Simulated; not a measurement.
The starting structures come from a database of crystals and need not be the phases stable at ambient conditions.

Evanescent states of CoSbS (P2_13, not sure to be the ambient phase, 12 atoms a cell, 16.3 Å³ an atom, -3 GPa at this level) along the normal of (111)

These are PBEsol (plane waves, PAW) values and carry that method's errors.

The gap is the functional's own, uncorrected, and κ follows it; spin-orbit coupling is left out.

Energies count from the valence-band top; κ is the least over a 6×6 mesh across the current.

```json
[
 {"E (eV)": "0.03", "κ (1/Å)": "0.024", "where": "off Γ"},
 {"E (eV)": "0.07", "κ (1/Å)": "0.077", "where": "off Γ"},
 {"E (eV)": "0.12", "κ (1/Å)": "0.103", "where": "off Γ"},
 {"E (eV)": "0.17", "κ (1/Å)": "0.122", "where": "off Γ"},
 {"E (eV)": "0.23", "κ (1/Å)": "0.136", "where": "off Γ"},
 {"E (eV)": "0.28", "κ (1/Å)": "0.148", "where": "off Γ"},
 {"E (eV)": "0.33", "κ (1/Å)": "0.157", "where": "off Γ"},
 {"E (eV)": "0.38", "κ (1/Å)": "0.156", "where": "Γ"},
 {"E (eV)": "0.42", "κ (1/Å)": "0.149", "where": "Γ"},
 {"E (eV)": "0.47", "κ (1/Å)": "0.142", "where": "Γ"},
 {"E (eV)": "0.53", "κ (1/Å)": "0.135", "where": "Γ"},
 {"E (eV)": "0.57", "κ (1/Å)": "0.103", "where": "Γ"}
]
```

How thick must the barrier be to attenuate the transmission by 10^6 when the electrodes' Fermi level lies at 0.17 eV, and what attenuation does that film give at 0.28 eV?

d = 6 ln 10 / (2 × 0.122) = 56.6 Å. At 0.28 eV it gives 6 × 0.148/0.122 = 7.3 decades.
